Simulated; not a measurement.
**Effective masses and thermopower of BeTe (F-43m)**

Data:

```
CELL_PARAMETERS angstrom
      0.00000     2.80237     2.80237
      2.80237     0.00000     2.80237
      2.80237     2.80237     0.00000
ATOMIC_POSITIONS crystal
  Be 0.00000 0.00000 0.00000
  Te 0.75000 0.75000 0.75000
```

Method: PBEsol with spin-orbit coupling, rigid bands (plane waves, PAW). Condition of this run: spin-orbit coupling switched on. How the cell was made: cell and atoms relaxed with PBEsol.

| Item | Result |
|---|---|
| band gap | 1.54 eV |
| electron conductivity mass (300 K, dilute) | 0.36 mₑ |
| hole conductivity mass (300 K, dilute) | 0.38 mₑ |
| effective density of states N_c (300 K) | 2.4e19 cm⁻³ |
| effective density of states N_v (300 K) | 1.3e19 cm⁻³ |
| density-of-states mass, electrons | 0.98 mₑ |
| density-of-states mass, holes | 0.63 mₑ |
| Seebeck coefficient, n-type 1e19 cm⁻³, 300 K | -290 μV/K |
| best n-type power factor at 300 K for τ = 10 fs (best axis; densities from 1e16 to 1e21 cm⁻³ tried, whether or not they can be reached) | 10.4 μW/(cm·K²) at 1e20 cm⁻³ |
| Seebeck coefficient, p-type 1e19 cm⁻³, 300 K | 241 μV/K |
| best p-type power factor at 300 K for τ = 10 fs (best axis; densities from 1e16 to 1e21 cm⁻³ tried, whether or not they can be reached) | 5.4 μW/(cm·K²) at 3e19 cm⁻³ |

Rigid bands; masses and Seebeck coefficients take one relaxation time τ for all states and one kind of carrier; polarons and phonon drag are left out.
